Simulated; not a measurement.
**Na2S under a change: biaxial strain −3.00 %, plane normal [001], relaxed out of plane**

Take Na2S in the anti-fluorite structure (space group Fm-3m, No. 225; a = 6.501 Å) as the base. Axes: x, y, z lie along the cube axes.

The change: biaxial strain −3.00 %, plane normal [001], relaxed out of plane (Cartesian); in-plane vectors clamped, the third vector and the atoms free.

Computed with PBEsol (PAW; 420 eV plane waves; scalar-relativistic without spin-orbit coupling). Γ-centred 9×9×9 mesh, Fermi–Dirac width 0.05 eV.

| quantity | base | changed | shift |
|---|---|---|---|
| volume per atom | 22.90 Å³ | 21.96 Å³ | -0.94 Å³ |
| space group | Fm-3m (No. 225) | I4/mmm (No. 139) | – |
| shortest interatomic distance | 2.815 Å | 2.777 Å | -0.038 Å |
| energy relative to the base (free energy F) | 0 meV/atom | +8.4 meV/atom | +8.4 meV/atom |
| pressure (mean of the normal stresses, compression positive) | 0.01 GPa | 1.34 GPa | +1.33 GPa |
| band gap | 2.43 eV | 2.52 eV | +0.09 eV |
| gap character | direct at Γ | direct at Γ | – |
| electron mass | 0.28 mₑ (at Γ) | 0.28 mₑ (at Γ) | – |
| valley order (the lowest conduction-band minima on the path, energy above the VBM, named in the base's zone) | Γ 2.43 eV; X along ⟨100⟩ 3.70 eV | Γ 2.52 eV; X along [100] 3.68 eV; X along [001] 3.70 eV | – |
| out-of-plane strain | – | +1.90 % | – |
| ratio −ε⊥/ε∥ | – | 0.63 | – |
| mean in-plane stress (compression positive) | – | +2.0 GPa | – |

Cost of the whole job for the changed cell (relaxation, final SCF and bands): about 14 core-seconds (a rough figure).

Masses are band curvatures over ±0.01 Å⁻¹ around the edge. No phonon test of stability was made. k-point labels follow each cell's own Brillouin zone.
